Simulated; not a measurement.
Start from SrO in the rock salt structure (space group Fm-3m, No. 225).

```xyz
2
Lattice="0.0000 2.5975 2.5975 2.5975 0.0000 2.5975 2.5975 2.5975 0.0000" Properties=species:S:1:pos:R:3 pbc="T T T"
Sr     0.0000     0.0000     0.0000
O      2.5975     2.5975     2.5975
```

Cartesian axes are those of the cell as printed.

Level of theory: PBE (PAW; 420 eV plane waves; no spin-orbit coupling).

Now apply this change: uniaxial strain ε_zz = +1.50 %, all other strain components held at zero, atoms relaxed at fixed cell.

**Question.** What happens to the stress and energy relative to the base?

**Answer.** The stress (xx, yy, zz, yz, xz, xy; compression positive) is (-0.67, -0.67, -2.17, 0.00, 0.00, 0.00) GPa; the energy grows by 1.8 meV/atom.

No phonon test of stability was made.
